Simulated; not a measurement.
## ZnO: carrier doping

Base system: ZnO in the wurtzite structure (space group P6_3mc, No. 186; a = 3.235 Å, c = 5.211 Å).

Carriers are added at fixed cell, with the atoms free to relax, and with a uniform background; the Fermi–Dirac width is that of 300 K.

Computed with r2SCAN (PAW, no spin-orbit coupling).

Notes on the quantities. Fermi level from band edge: Fermi level relative to the doped band's edge (positive inside the band; to 0.05 eV).

| case | Fermi level from band edge | gap between the host's bands |
|---|---|---|
| undoped | – | 1.24 eV |
| electrons 1.0×10^21 cm⁻³ | +1.10 eV | 1.22 eV |
| electrons 5.0×10^21 cm⁻³ | +2.35 eV | 1.13 eV |
| electrons 7.0×10^21 cm⁻³ | +2.75 eV | 1.09 eV |
| electrons 1.0×10^22 cm⁻³ | +3.20 eV | 1.03 eV |
| holes 1.0×10^21 cm⁻³ | +0.10 eV | 1.28 eV |
| holes 5.0×10^21 cm⁻³ | +0.30 eV | 1.43 eV |
| holes 7.0×10^21 cm⁻³ | +0.35 eV | 1.51 eV |
| holes 1.0×10^22 cm⁻³ | +0.40 eV | 1.63 eV |

Charged cell with a jellium background: band edges are those of the host's band count, energies are not comparable with the neutral cell, and many-body gap narrowing is missing. All cells were run without spin polarisation, though dense holes in the O 2p bands can spin-polarise. Whether these cells are dynamically stable was not tested.
